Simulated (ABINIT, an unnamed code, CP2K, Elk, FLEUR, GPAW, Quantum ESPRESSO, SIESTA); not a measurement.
## One structure in several programs: SnO (P4/nmm, 4 atoms in the cell)

Self-consistent single point, at a second geometry (lattice scaled by 0.98). First geometry:

```xyz
4
Lattice="3.8137 0.0000 0.0000 0.0000 3.8137 0.0000 0.0000 0.0000 4.8869" Properties=species:S:1:pos:R:3 pbc="T T T"
Sn     0.0000     1.9068     1.1502
Sn     1.9068     0.0000     3.7367
O      1.9068     1.9068     0.0000
O      0.0000     0.0000     0.0000
```

Shared settings, as the unnamed code writes them: kpoints.mp_grid.grid = 5 5 4; scf.occupations.method = fermi_dirac; scf.occupations.width = 0.0007 Ry. Potentials and cutoffs stand in the table.

| code | model | ΔF from the first geometry (meV/atom) | pressure (GPa) | largest force (eV/Å) | gap on the mesh (eV) | cutoff |
|---|---|---|---|---|---|---|
| GPAW | PBE, GPAW PAW datasets PBE (gpaw-data 1.0.1) | 40.3 | – | 1.216 | 0.341 | 950 eV |
| Quantum ESPRESSO | PBE, PSlibrary PAW (PBE, semicore) pseudopotentials | 49.5 | 9.90 | 1.401 | 0.341 | 55 Ry |
| unnamed code | PBE, default PAW files | 45.2 | 10.05 | 1.282 | 0.332 | default |
| ABINIT | PBE, norm-conserving pseudopotentials (PseudoDojo nc-sr-05 PBE standard) | 44.8 | 10.48 | 1.276 | 0.336 | 1143 eV |
| SIESTA | GGA PBE, numerical atomic orbitals DZP, PseudoDojo PBE standard norm-conserving potentials (rewritten from UPF to PSML) | 56.6 | 12.70 | 1.813 | 0.362 | grid 300 Ry |
| CP2K | PBE, GPW, DZVP-MOLOPT-SR-GTH basis, GTH-PBE potentials (GTH_POTENTIALS) | 64.3 | 13.82 | 1.681 | 0.282 | grid 450 Ry |
| FLEUR | PBE, all-electron FLAPW (FLEUR), scalar-relativistic valence | 43.0 | – | 1.216 | 0.341 | Kmax 4.4 1/bohr |
| Elk | PBE, all-electron FP-LAPW, Elk's shipped species files, APW+lo basis with extra local orbitals | 46.2 | – | 1.063 | 0.345 | rgkmax 7.5 |

For Quantum ESPRESSO (by 1.3 GPa) and the unnamed code (by 0.5 GPa) the energy change implies a higher mean pressure, against the two pressures, than for the other programs: a sign of finite-basis (Pulay) stress.

A dash marks a value that a program does not give, or that is left out as unsure.

Gaps are read on the mesh, and are too large here: with 5 points along each in-plane axis it cannot hold both Γ and M, while SnO's small indirect gap lies between the region around Γ and M. The true PBE gap of this compressed cell is smaller and may be closed, so the column compares programs only on equal k-points.

The spread over the programs that give each value: ΔF from the first geometry within 24.0 meV/atom; pressure within 3.92 GPa; largest force within 0.750 eV/Å; gap on the mesh within 0.080 eV.

SIESTA and CP2K use small atom-centred bases, whose incompleteness enters pressures, forces and empty levels differently from a plane-wave cutoff. FLEUR and Elk treat all electrons, but the usual bases taken here (sphere radii, linearisation, local orbitals, empty states) were not tested for convergence, so the values are no reference for the others. The unnamed code's pressure is given at a fixed set of plane waves, as the other plane-wave codes print theirs; with its correction for the finite basis it is 10.55 GPa (the shift of 0.51 GPa shows how far the cutoff is from converged). The pressure of GPAW is left out: its cutoff lies under the one at which its stress was checked. In the pressure, SIESTA (by 2.65) and CP2K (by 3.77) lie more than 1 GPa from the median of the plane-wave programs. In the force vectors, Quantum ESPRESSO (by 0.123), SIESTA (by 0.534), CP2K (by 0.402) and Elk (by 0.215) lie more than 0.08 eV/Å from the median of the plane-wave programs.

The starting cell comes from a database of computed structures (which also holds hypothetical and non-ambient phases and stackings), without a prior relaxation at this level. For this run, on top of that: lattice scaled by 0.98.

Keys are those of the unnamed code.
